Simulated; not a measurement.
**Zone-centre phonon calculation of LiMg (Amm2, 6 atoms in the cell) at several settings**

```
LiMg
1.0
    5.01774     0.00000     0.00000
    0.00000     4.63929     2.69328
    0.00000    -4.63929     2.69328
Li Mg
3 3
Direct
  0.00000   0.33371   0.33371
  0.50000   0.33416   0.66750
  0.50000   0.66750   0.33416
  0.00000   0.99819   0.66093
  0.00000   0.66093   0.99819
  0.50000   0.00550   0.00550
```

Base: PBEsol, default PAW files made with PBE. Its settings: kpoints.mp_grid.grid = 5 5 5; kpoints.mp_grid.shift = 0.5 0.5 0.5; hamiltonian.xc = pbesol; hamiltonian.pseudopotentials = {kind: paw} (the program's default PAW files); scf.occupations.method = gaussian; scf.occupations.width = 0.136 eV. Starting volume 20.90 Å³ per atom.

Each line gives the change from the base single point and the result:

- hamiltonian.xc: pbesol → lda; phonons.method: default → dfpt [DFT, LDA (PW92), plane waves, default PAW files made with PBE]: zone-centre frequencies (cm⁻¹; negative means imaginary) 0, 0, 0, 113, 120, 157, 191, 198, 204, 224, 228, 229, 254, 259, 266, 273, 274, 300.
- kpoints.mp_grid.grid: 5 5 5 → 2 2 2; hamiltonian.xc: pbesol → lda; phonons.method: default → dfpt [DFT, LDA (PW92), plane waves, default PAW files made with PBE]: zone-centre frequencies (cm⁻¹; negative means imaginary) 0, 0, 0, 40, 54, 128, 158, 163, 193, 212, 222, 233, 235, 235, 257, 268, 281, 284.
- hamiltonian.xc: pbesol → lda; scf.convergence.dr2_threshold: default (1e-07 eV in the single point, 1e-11 eV in the phonon runs) → 0.0001 eV; phonons.method: default → dfpt [DFT, LDA (PW92), plane waves, default PAW files made with PBE]: zone-centre frequencies (cm⁻¹; negative means imaginary) 0, 0, 0, 113, 120, 157, 191, 198, 204, 224, 228, 229, 254, 259, 266, 273, 274, 300.

The starting cell comes from a database of computed structures (which also holds hypothetical and non-ambient phases and stackings), without a prior relaxation at this level.

Frequencies belong to this unrelaxed cell. The 2 2 2 mesh is too coarse for this metal: the two lowest optical modes come out at 40 and 54 cm⁻¹, against 113 and 120 cm⁻¹ on the 5 5 5 mesh.

Keys are those of the program.
